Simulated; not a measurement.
# PBE against r2SCAN: AlAs

Consider AlAs in the zinc blende structure (space group F-43m, No. 216; a = 5.7284 Å).

(Cell as relaxed with PBE.)

Levels (PAW): PBE (420 eV, scalar-relativistic without spin-orbit coupling); r2SCAN (500 eV, no spin-orbit coupling).

Each level relaxes its own structure.

```tsv
quantity	PBE	r2SCAN
volume per atom	23.50 Å³	…
lattice parameter a	5.728 Å	…
band gap	1.50 eV	…
gap character	indirect, Γ → X	…
electron mass	0.90 mₑ along k, 0.24 mₑ across	…
hole mass (degenerate bands, along [100])	0.11, 0.49, 0.49 mₑ	…
```

**Question.** What does r2SCAN give?

**Answer.** 
- volume per atom, r2SCAN: 22.88 Å³
- lattice parameter a, r2SCAN: 5.678 Å
- band gap, r2SCAN: 1.82 eV
- gap character, r2SCAN: indirect, Γ → X
- electron mass, r2SCAN: 0.82 mₑ along k, 0.24 mₑ across
- hole mass (degenerate bands, along [100]), r2SCAN: 0.14, 0.48, 0.48 mₑ

PBE's volume per atom lies 0.62 Å³ above r2SCAN's (2.7 %); PBE's lattice parameter a lies 0.050 Å above r2SCAN's (0.9 %); PBE's band gap lies 0.311 eV below r2SCAN's; the two agree on the gap character. Neither level is exact; r2SCAN is the comparison here, not a measurement.

Masses are band curvatures over ±0.01 Å⁻¹ around the edge. Along k means along the line from Γ to the band edge. Whether these cells are dynamically stable was not tested.
